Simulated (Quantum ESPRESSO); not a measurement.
**A self-consistent single point of ZrO2 (Pbca, 24 atoms in the cell) with Quantum ESPRESSO**

Method of the run: LDA (PZ), GBRV 1.5 ultrasoft (LDA) pseudopotentials (plane waves; Quantum ESPRESSO).

Input as run:

```fortran
&CONTROL
   calculation = 'scf'
   prefix = 'ZrO2'
   outdir = './tmp'
   pseudo_dir = './'
   tprnfor = .true.
   tstress = .true.
/
&SYSTEM
   ibrav = 0
   nat = 24
   ntyp = 2
   ecutwfc = 40
   ecutrho = 320
   occupations = 'smearing'
   smearing = 'gaussian'
   degauss = 0.0036749
/
&ELECTRONS
   conv_thr = 1.0d-10
/
ATOMIC_SPECIES
Zr    91.2240  zr_lda_v1.uspp.F.UPF
O     15.9990  o_lda_v1.2.uspp.F.UPF
ATOMIC_POSITIONS {crystal}
Zr    0.7530500000    0.3844500000    0.9659000000
Zr    0.2469500000    0.6155500000    0.0341000000
Zr    0.7469500000    0.6155500000    0.4659000000
Zr    0.2530500000    0.3844500000    0.5341000000
Zr    0.2530500000    0.1155500000    0.0341000000
Zr    0.7469500000    0.8844500000    0.9659000000
Zr    0.2469500000    0.8844500000    0.5341000000
Zr    0.7530500000    0.1155500000    0.4659000000
O     0.6278100000    0.2899200000    0.6252900000
O     0.3721900000    0.7100800000    0.3747100000
O     0.8721900000    0.7100800000    0.1252900000
O     0.1278100000    0.2899200000    0.8747100000
O     0.1278100000    0.2100800000    0.3747100000
O     0.8721900000    0.7899200000    0.6252900000
O     0.3721900000    0.7899200000    0.8747100000
O     0.6278100000    0.2100800000    0.1252900000
O     0.9974600000    0.4775900000    0.2612300000
O     0.0025400000    0.5224100000    0.7387700000
O     0.5025400000    0.5224100000    0.7612300000
O     0.4974600000    0.4775900000    0.2387700000
O     0.4974600000    0.0224100000    0.7387700000
O     0.5025400000    0.9775900000    0.2612300000
O     0.0025400000    0.9775900000    0.2387700000
O     0.9974600000    0.0224100000    0.7612300000
K_POINTS {automatic}
3 2 3  0 0 0
CELL_PARAMETERS {angstrom}
   5.0981300000     0.0000000000     0.0000000000
   0.0000000000    10.0930900000     0.0000000000
   0.0000000000     0.0000000000     5.2714400000
```

The program printed (abridged):

```
     Message from routine setup:
     using ibrav=0 with symmetry is DISCOURAGED, use correct ibrav instead
     G-vector sticks info
     --------------------
     sticks:   dense  smooth     PW     G-vecs:    dense   smooth      PW
     Sum        4679    2343    653               177015    62559    9165

     bravais-lattice index     =            0
     lattice parameter (alat)  =       9.6341  a.u.
     unit-cell volume          =    1830.4629 (a.u.)^3
     number of atoms/cell      =           24
     number of atomic types    =            2
     number of electrons       =       192.00
     number of Kohn-Sham states=          115
     kinetic-energy cutoff     =      40.0000  Ry
     charge density cutoff     =     320.0000  Ry
     scf convergence threshold =      1.0E-10
     mixing beta               =       0.7000
     number of iterations used =            8  plain     mixing
     Exchange-correlation= SLA  PZ   NOGX NOGC
                           (   1   1   0   0   0   0   0)

     crystal axes: (cart. coord. in units of alat)
               a(1) = (   1.000000   0.000000   0.000000 )
               a(2) = (   0.000000   1.979763   0.000000 )
               a(3) = (   0.000000   0.000000   1.033995 )

     reciprocal axes: (cart. coord. in units 2 pi/alat)
               b(1) = (  1.000000  0.000000  0.000000 )
               b(2) = (  0.000000  0.505111  0.000000 )
               b(3) = (  0.000000  0.000000  0.967123 )

     ./zr_lda_v1.uspp.F.UPF
     Pseudo is Ultrasoft + core correction, Zval = 12.0
     Using radial grid of  887 points,  6 beta functions with:
     Q(r) pseudized with  6 coefficients,  rinner =    1.200   1.200   1.200
                                                       1.200   1.200

     ./o_lda_v1.2.uspp.F.UPF
     Pseudo is Ultrasoft + core correction, Zval =  6.0
     Using radial grid of  737 points,  5 beta functions with:
   [... lines left out ...]
        22        O      tau(  22) = (   0.5025400   1.9353967   0.2701105  )
        23        O      tau(  23) = (   0.0025400   1.9353967   0.2468869  )
        24        O      tau(  24) = (   0.9974600   0.0443665   0.7871079  )

     number of k points=     8  Gaussian smearing, width (Ry)=  0.0037
                       cart. coord. in units 2pi/alat
        k(    1) = (   0.0000000   0.0000000   0.0000000), wk =   0.1111111
        k(    2) = (   0.0000000   0.0000000   0.3223743), wk =   0.2222222
        k(    3) = (   0.0000000  -0.2525555   0.0000000), wk =   0.1111111
        k(    4) = (   0.0000000  -0.2525555   0.3223743), wk =   0.2222222
        k(    5) = (   0.3333333   0.0000000   0.0000000), wk =   0.2222222
        k(    6) = (   0.3333333   0.0000000   0.3223743), wk =   0.4444444
        k(    7) = (   0.3333333  -0.2525555   0.0000000), wk =   0.2222222
        k(    8) = (   0.3333333  -0.2525555   0.3223743), wk =   0.4444444

     Dense  grid:   177015 G-vectors     FFT dimensions: (  60, 120,  60)

     Smooth grid:    62559 G-vectors     FFT dimensions: (  40,  80,  48)

     Initial potential from superposition of free atoms

     starting charge     191.9857, renormalised to     192.0000

     negative rho (up, down):  4.816E-01 0.000E+00
     Self-consistent Calculation

     iteration #  1     ecut=    40.00 Ry     beta= 0.70
     Davidson diagonalization with overlap
     ethr =  1.00E-02,  avg # of iterations =  2.0

     negative rho (up, down):  5.044E-01 0.000E+00

     total energy              =   -1310.54558931 Ry
     estimated scf accuracy    <       8.50741315 Ry

     iteration #  2     ecut=    40.00 Ry     beta= 0.70
     Davidson diagonalization with overlap
     ethr =  4.43E-03,  avg # of iterations =  5.0

     negative rho (up, down):  5.035E-01 0.000E+00

     total energy              =   -1310.09638835 Ry
     estimated scf accuracy    <      23.06216837 Ry

     iteration #  3     ecut=    40.00 Ry     beta= 0.70
     Davidson diagonalization with overlap
     ethr =  4.43E-03,  avg # of iterations =  3.0

     negative rho (up, down):  5.055E-01 0.000E+00

     total energy              =   -1314.83843737 Ry
     estimated scf accuracy    <       0.18948571 Ry

   [... 10 blocks of this kind left out ...]

     iteration # 14     ecut=    40.00 Ry     beta= 0.70
     Davidson diagonalization with overlap
     ethr =  6.57E-13,  avg # of iterations =  4.0

     negative rho (up, down):  5.163E-01 0.000E+00

     total energy              =   -1314.89473474 Ry
     estimated scf accuracy    <          2.7E-10 Ry

     iteration # 15     ecut=    40.00 Ry     beta= 0.70
     Davidson diagonalization with overlap
     ethr =  1.43E-13,  avg # of iterations =  1.9

     negative rho (up, down):  5.163E-01 0.000E+00
     End of self-consistent calculation

          k = 0.0000 0.0000 0.0000 (  7789 PWs)   bands (ev):

   -36.4779 -36.4588 -36.4323 -36.4133 -36.4132 -36.4125 -36.4101 -36.4095
   -15.1259 -15.1229 -15.1220 -14.9860 -14.9652 -14.8668 -14.7857 -14.7615
   -14.7553 -14.6777 -14.6756 -14.6455 -14.5945 -14.5913 -14.5899 -14.5821
   -14.5689 -14.5289 -14.5276 -14.4764 -14.4696 -14.4239 -14.4038 -14.3856
    -6.4802  -5.8273  -5.3769  -5.1867  -5.0986  -5.0958  -5.0887  -4.9562
    -4.9272  -4.6226  -4.5157  -4.4619  -4.4161  -4.3733  -4.2943  -4.1438
     5.7152   5.8324   5.8720   5.9928   6.0391   6.2300   6.3675   6.4763
     6.7428   6.7434   6.9560   7.2421   7.3394   7.5001   7.5852   7.7396
     7.7431   7.8308   7.9126   8.0738   8.2198   8.5074   8.6842   8.7042
     8.7652   8.8601   8.9652   9.0129   9.1027   9.1549   9.2634   9.4210
     9.5033   9.7297   9.7442   9.9196   9.9668  10.0126  10.0142  10.1283
    10.1439  10.2780  10.4964  10.5844  10.6352  10.7277  10.8024  10.8272
    14.6267  15.1419  15.2315  15.2912  15.4238  15.4498  15.6866  15.7048
    15.7426  15.9478  15.9837  16.0843  16.2105  16.5131  16.5364  16.6574
    16.7986  16.8262  17.2017

          k = 0.0000 0.0000 0.3224 (  7844 PWs)   bands (ev):

   -36.4637 -36.4502 -36.4357 -36.4342 -36.4151 -36.4126 -36.4084 -36.4075
   -15.0652 -15.0197 -14.9866 -14.9707 -14.9441 -14.8966 -14.8467 -14.8344
   -14.7737 -14.7521 -14.7505 -14.6411 -14.6283 -14.6005 -14.5606 -14.5572
   -14.5447 -14.5323 -14.5147 -14.5071 -14.4682 -14.4492 -14.4398 -14.4224
    -6.0271  -5.7049  -5.3489  -5.3217  -5.0516  -5.0427  -5.0343  -4.9438
    -4.8103  -4.7112  -4.5967  -4.5911  -4.4520  -4.4287  -4.4194  -4.3675
     6.0586   6.0629   6.1692   6.1975   6.2322   6.4678   6.6194   6.6923
     6.7800   6.9906   7.0498   7.2229   7.2364   7.2959   7.4293   7.5502
     7.7600   7.7783   8.0152   8.1876   8.1955   8.3956   8.4905   8.5008
     8.5955   8.7147   8.8115   8.9621   9.0281   9.0283   9.1211   9.2886
     9.4865   9.5110   9.5341   9.5972   9.7995   9.9656  10.0758  10.1713
    10.2918  10.3139  10.3411  10.3424  10.4793  10.5099  10.5846  10.5940
   [... lines left out ...]
     the Fermi energy is    12.6661 ev
!    total energy              =   -1314.89473474 Ry
   [... lines left out ...]
     atom   13 type  2   force =    -0.00153798    0.00101274   -0.00213255
     atom   14 type  2   force =     0.00153798   -0.00101274    0.00213255
     atom   15 type  2   force =     0.00153798   -0.00101274   -0.00213255
     atom   16 type  2   force =    -0.00153798    0.00101274    0.00213255
     atom   17 type  2   force =     0.00014062    0.00323952    0.00045656
     atom   18 type  2   force =    -0.00014062   -0.00323952   -0.00045656
     atom   19 type  2   force =    -0.00014062   -0.00323952    0.00045656
     atom   20 type  2   force =     0.00014062    0.00323952   -0.00045656
     atom   21 type  2   force =     0.00014062   -0.00323952   -0.00045656
     atom   22 type  2   force =    -0.00014062    0.00323952    0.00045656
     atom   23 type  2   force =    -0.00014062    0.00323952   -0.00045656
     atom   24 type  2   force =     0.00014062   -0.00323952    0.00045656

     Total force =     0.016488     Total SCF correction =     0.000004

     negative rho (up, down):  5.163E-01 0.000E+00
          total   stress  (Ry/bohr**3)                   (kbar)     P=      -85.13
  -0.00056917   0.00000000   0.00000000          -83.73        0.00        0.00
   0.00000000  -0.00057878   0.00000000            0.00      -85.14        0.00
   0.00000000   0.00000000  -0.00058825            0.00        0.00      -86.53

   JOB DONE.
```

The run converged in 15 iterations.

The starting cell comes from a database of computed structures (which also holds hypothetical and non-ambient phases and stackings), without a prior relaxation at this level. With a pressure of about -9 GPa the cell is away from its equilibrium volume at this level.

Cost on one core of a shared machine: roughly 9 min.
